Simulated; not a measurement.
**metastable zinc-blende AlN: the defect Sc on the Al site**

All values below come from PBE, PAW (plane waves to 420 eV). The supercell holds 64 host sites (2×2×2 repeats of the unit cell), with a 2×2×2 shifted k-point sampling for the final energies. Site at the start: the Al site. Charged cells carry a point-charge image correction with potential alignment at far atoms. Dielectric constants: PBE linear response of the host. Host gap at this level: 3.31 eV. These values are not converged in cell size to better than tenths of an eV. Levels are measured in PBE's own, too narrow, gap. Spin–orbit coupling is left out. Each state is the lowest found from its start.

Formation energies E_f are given with the Fermi level at the valence-band maximum. Chemical conditions: Al-rich (Δμ(Al) = 0.00 eV, Δμ(Sc) = -1.81 eV, bounded by Al3Sc (Pm-3m); only phases computed here count, gases as isolated molecules at 0 K); N-rich (Δμ(Al) = -2.69 eV, Δμ(Sc) = -2.93 eV, bounded by wurtzite Al0.75Sc0.25N, ordered; only phases computed here count, gases as isolated molecules at 0 K). Reference phases: Al: fcc Al, Sc: hcp Sc.

```csv
charge,moment (μB),largest move off a lattice site (Å),image correction with alignment (eV),"E_f, Al-rich (eV)","E_f, N-rich (eV)"
+1*,1.0,0.15,–,–,–
0,not spin-polarised,0.14,0.00,2.05,0.47
−1*,1.0,0.16,–,–,–
```

* At this level the carrier isn't localised at the defect: at charge +1 holes occupy the valence band; at charge −1 electrons occupy the conduction band. Such a state is shallow or no state of the defect, and this cell gives it no level.

Flagged in the runs: a doubtful potential alignment.
